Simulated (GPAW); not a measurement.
GPAW 25.7.0, DFT, PBE, plane waves, PAW datasets of gpaw-data 1.0.1: MgCl2 (from the phase in space group 164, mp-570259), 3 atoms. Basis and mesh were picked for this test and aren't claimed converged.

```json
{
  "cell": "3.64, 3.64, 5.96 Å; 90, 90, 120°",
  "task": "scf",
  "mode.name": "pw",
  "mode.ecut": "500 eV",
  "xc": "PBE",
  "k mesh": "6×6×4",
  "kpts.gamma": "true",
  "occupations.name": "fermi-dirac",
  "occupations.width": "0.001 eV",
  "convergence.density (electrons an electron)": "1e-05",
  "maxiter": "150",
  "parallel.kpt": "2",
  "parallel.band": "1",
  "parallel.domain": "1",
  "parallel.sl_auto": "false",
  "parallel.augment_grids": "true",
  "mixer.backend": "pulay (default)",
  "mixer.method": "separate (default)",
  "mixer.beta": "0.05 (default)",
  "mixer.nmaxold": "5 (default)",
  "mixer.weight": "50 (default)",
  "convergence.eigenstates (eV² an electron)": "4e-08 (default)",
  "convergence.energy (eV an electron)": "0.0005 (default)",
  "k-points after symmetry (base settings)": "76",
  "bands (base settings)": "16",
  "electrons (base settings)": "24",
  "plane waves (base settings)": "1762",
  "coarse grid (base settings)": "20*20*32",
  "symmetry operations (base settings)": "2"
}
```

One run each.

All on 2 ranks. Base settings, kept where nothing else is said: eigensolver.name = dav (default), eigensolver.niter = 2 (default) (basis, eigensolver.blocksize not set). The settings tried:
- eigensolver.name = rmm-diis, eigensolver.niter = 3 (default), eigensolver.blocksize = 32
- eigensolver.niter = 1
- the base settings
- eigensolver.name = cg
- eigensolver.name = cg, eigensolver.niter = 4
- eigensolver.name = rmm-diis, eigensolver.niter = 5
- basis = sz(dzp)
- eigensolver.niter = 4
- eigensolver.name = rmm-diis, eigensolver.niter = 1

Task: Which settings need the fewest SCF iterations, which the most, and do any fail to converge?

Result: Fewest SCF iterations, with those close behind: the base settings (23); eigensolver.niter = 4 (23); eigensolver.name = cg, eigensolver.niter = 4 (26). Most among those that reach the base run's result: eigensolver.name = cg (37); eigensolver.name = rmm-diis, eigensolver.niter = 5 (34); eigensolver.name = rmm-diis, eigensolver.niter = 3 (default), eigensolver.blocksize = 32 (33). No convergence: eigensolver.name = rmm-diis, eigensolver.niter = 1 (not converged within maxiter = 150).

```tsv
setting	SCF iterations	end
the base settings	23	converged
eigensolver.niter = 4	23	converged
eigensolver.name = cg, eigensolver.niter = 4	26	converged
eigensolver.niter = 1	32	converged
basis = sz(dzp)	32	converged
eigensolver.name = rmm-diis, eigensolver.niter = 3 (default), eigensolver.blocksize = 32	33	converged
eigensolver.name = rmm-diis, eigensolver.niter = 5	34	converged
eigensolver.name = cg	37	converged
eigensolver.name = rmm-diis, eigensolver.niter = 1	150	not converged
```

An iteration's cost differs between solvers, so these counts don't give the time.
